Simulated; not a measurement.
Cell and atoms of amorphous Te₂₆O₃₁: The frame is taken from the quench, at a set temperature of 300 K (mean kinetic temperature of the stretch 330 K), run with the CHGNet potential and a short-range wall. O atoms were pushed apart under 1.9 Å during the dynamics, to hinder bonds among them. The volume is set by the preparation, not predicted. It is a model cell: composition and starting density were chosen by hand, and all elements were melted together. Formal charges leave 42 electrons over. Levels lie close to the Fermi energy in this frame, and no moments were tried. The stretch lasted under a few ps.

```
CELL_PARAMETERS angstrom
     10.10952     0.00000     0.00000
      0.00000    10.10952     0.00000
      0.00000     0.00000    10.10952
ATOMIC_POSITIONS crystal
  Te 0.53299 0.25620 0.03684
  Te 0.47153 0.51592 0.30715
  Te 0.95434 0.73559 0.37948
  Te 0.01547 0.25836 0.64851
  Te 0.25448 0.61268 0.50265
  Te 0.71151 0.67894 0.05047
  Te 0.26160 0.38689 0.06725
  Te 0.72361 0.03287 0.09920
  Te 0.70918 0.96239 0.54927
  Te 0.37298 0.03605 0.11795
  Te 0.53939 0.60298 0.57067
  Te 0.05576 0.34057 0.28967
  Te 0.20122 0.70092 0.83392
  Te 0.87750 0.57275 0.73662
  Te 0.62290 0.29788 0.69554
  Te 0.26157 0.25927 0.83793
  Te 0.04285 0.00294 0.15774
  Te 0.45333 0.66458 0.96146
  Te 0.58973 0.87371 0.27972
  Te 0.88284 0.36758 0.00432
  Te 0.74058 0.43314 0.33477
  Te 0.42999 0.18488 0.44352
  Te 0.16292 0.99885 0.47505
  Te 0.95928 0.94327 0.81102
  Te 0.43762 0.95629 0.76226
  Te 0.29352 0.76699 0.22385
  O  0.77002 0.67279 0.87368
  O  0.10840 0.81051 0.52410
  O  0.90475 0.33610 0.40373
  O  0.88240 0.90256 0.15255
  O  0.76375 0.09777 0.65574
  O  0.60021 0.87642 0.71244
  O  0.33066 0.81377 0.71284
  O  0.70093 0.47671 0.51751
  O  0.97718 0.10440 0.90598
  O  0.96142 0.49247 0.88761
  O  0.84087 0.83298 0.56614
  O  0.05235 0.02735 0.66129
  O  0.09829 0.80183 0.21030
  O  0.00203 0.99708 0.35686
  O  0.55479 0.19422 0.84214
  O  0.97377 0.19753 0.19561
  O  0.81079 0.60687 0.30730
  O  0.23005 0.55858 0.68858
  O  0.13574 0.25799 0.51267
  O  0.44924 0.04370 0.57339
  O  0.29626 0.90834 0.37248
  O  0.42302 0.31974 0.57465
  O  0.01971 0.70692 0.77375
  O  0.12849 0.89094 0.89737
  O  0.61523 0.20418 0.41099
  O  0.54332 0.47807 0.73008
  O  0.77409 0.35603 0.80967
  O  0.99398 0.45153 0.62585
  O  0.74395 0.47300 0.08360
  O  0.09689 0.57107 0.38489
  O  0.98267 0.46426 0.15000
```

The numbers are results of PBE, scalar-relativistic without spin-orbit coupling (plane waves to 420 eV, PAW), not measurements. Sampling: one k-point at (1/4, 1/4, 1/4); Fermi-Dirac width 0.1 eV; no spin polarisation. One k-point is coarse where levels lie close to the Fermi energy, as here: forces can move by some tenths of an eV/Å on a denser mesh.

Q: What static pressure (without the ions' kinetic part) does the frame have on this sampling and cutoff?

A: 6.15 GPa

Q: List the forces that the calculation returns.

A: 
```json
[
 {"atom": "Te1", "Fx": "0.27", "Fy": "-0.31", "Fz": "0.25"},
 {"atom": "Te2", "Fx": "-0.58", "Fy": "-0.14", "Fz": "-0.65"},
 {"atom": "Te3", "Fx": "0.72", "Fy": "0.00", "Fz": "0.37"},
 {"atom": "Te4", "Fx": "-0.73", "Fy": "1.10", "Fz": "1.79"},
 {"atom": "Te5", "Fx": "0.83", "Fy": "-0.43", "Fz": "-0.20"},
 {"atom": "Te6", "Fx": "-0.60", "Fy": "0.23", "Fz": "0.93"},
 {"atom": "Te7", "Fx": "-0.17", "Fy": "0.83", "Fz": "0.18"},
 {"atom": "Te8", "Fx": "-0.33", "Fy": "0.40", "Fz": "-0.44"},
 {"atom": "Te9", "Fx": "-1.22", "Fy": "-0.31", "Fz": "0.05"},
 {"atom": "Te10", "Fx": "-0.15", "Fy": "0.13", "Fz": "-0.60"},
 {"atom": "Te11", "Fx": "0.40", "Fy": "-0.01", "Fz": "0.30"},
 {"atom": "Te12", "Fx": "1.10", "Fy": "1.11", "Fz": "0.35"},
 {"atom": "Te13", "Fx": "-0.02", "Fy": "0.13", "Fz": "-0.26"},
 {"atom": "Te14", "Fx": "-0.19", "Fy": "-1.18", "Fz": "-1.24"},
 {"atom": "Te15", "Fx": "0.57", "Fy": "1.25", "Fz": "-0.54"},
 {"atom": "Te16", "Fx": "-0.81", "Fy": "-0.41", "Fz": "-1.19"},
 {"atom": "Te17", "Fx": "0.29", "Fy": "0.38", "Fz": "-0.06"},
 {"atom": "Te18", "Fx": "0.99", "Fy": "0.04", "Fz": "0.92"},
 {"atom": "Te19", "Fx": "-0.68", "Fy": "-0.45", "Fz": "-0.81"},
 {"atom": "Te20", "Fx": "-0.29", "Fy": "-1.02", "Fz": "-0.14"},
 {"atom": "Te21", "Fx": "-0.53", "Fy": "-1.33", "Fz": "0.24"},
 {"atom": "Te22", "Fx": "1.22", "Fy": "1.60", "Fz": "-0.20"},
 {"atom": "Te23", "Fx": "-0.99", "Fy": "-1.96", "Fz": "1.35"},
 {"atom": "Te24", "Fx": "0.75", "Fy": "1.53", "Fz": "0.02"},
 {"atom": "Te25", "Fx": "0.64", "Fy": "1.53", "Fz": "1.15"},
 {"atom": "Te26", "Fx": "0.65", "Fy": "0.30", "Fz": "-0.45"},
 {"atom": "O27", "Fx": "0.01", "Fy": "0.54", "Fz": "-0.60"},
 {"atom": "O28", "Fx": "-0.35", "Fy": "0.08", "Fz": "-0.78"},
 {"atom": "O29", "Fx": "-0.60", "Fy": "0.32", "Fz": "0.29"},
 {"atom": "O30", "Fx": "-0.38", "Fy": "-0.42", "Fz": "-0.43"},
 {"atom": "O31", "Fx": "1.10", "Fy": "0.54", "Fz": "1.01"},
 {"atom": "O32", "Fx": "0.37", "Fy": "0.01", "Fz": "-0.48"},
 {"atom": "O33", "Fx": "-1.56", "Fy": "-1.30", "Fz": "-0.77"},
 {"atom": "O34", "Fx": "0.18", "Fy": "-0.31", "Fz": "0.77"},
 {"atom": "O35", "Fx": "-0.51", "Fy": "-0.64", "Fz": "0.44"},
 {"atom": "O36", "Fx": "1.43", "Fy": "0.32", "Fz": "0.96"},
 {"atom": "O37", "Fx": "0.52", "Fy": "-0.63", "Fz": "0.17"},
 {"atom": "O38", "Fx": "0.06", "Fy": "-0.12", "Fz": "-0.10"},
 {"atom": "O39", "Fx": "-0.29", "Fy": "-0.43", "Fz": "-0.11"},
 {"atom": "O40", "Fx": "1.07", "Fy": "0.37", "Fz": "0.34"},
 {"atom": "O41", "Fx": "-0.30", "Fy": "-0.30", "Fz": "0.28"},
 {"atom": "O42", "Fx": "-0.02", "Fy": "-0.85", "Fz": "-0.77"},
 {"atom": "O43", "Fx": "0.21", "Fy": "0.66", "Fz": "0.34"},
 {"atom": "O44", "Fx": "-0.34", "Fy": "0.93", "Fz": "0.66"},
 {"atom": "O45", "Fx": "1.00", "Fy": "-0.63", "Fz": "-1.27"},
 {"atom": "O46", "Fx": "0.02", "Fy": "-0.80", "Fz": "0.71"},
 {"atom": "O47", "Fx": "0.39", "Fy": "0.21", "Fz": "-0.40"},
 {"atom": "O48", "Fx": "-0.21", "Fy": "-0.72", "Fz": "-0.18"},
 {"atom": "O49", "Fx": "-0.71", "Fy": "0.07", "Fz": "-0.78"},
 {"atom": "O50", "Fx": "0.26", "Fy": "-0.73", "Fz": "-0.28"},
 {"atom": "O51", "Fx": "-0.81", "Fy": "-0.39", "Fz": "-0.10"},
 {"atom": "O52", "Fx": "0.54", "Fy": "0.02", "Fz": "0.25"},
 {"atom": "O53", "Fx": "-0.07", "Fy": "0.50", "Fz": "-0.35"},
 {"atom": "O54", "Fx": "-0.33", "Fy": "0.52", "Fz": "0.57"},
 {"atom": "O55", "Fx": "-0.89", "Fy": "0.41", "Fz": "-0.96"},
 {"atom": "O56", "Fx": "-1.38", "Fy": "0.57", "Fz": "-0.05"},
 {"atom": "O57", "Fx": "0.44", "Fy": "-0.83", "Fz": "0.53"}
]
```
(forces in eV/Å)
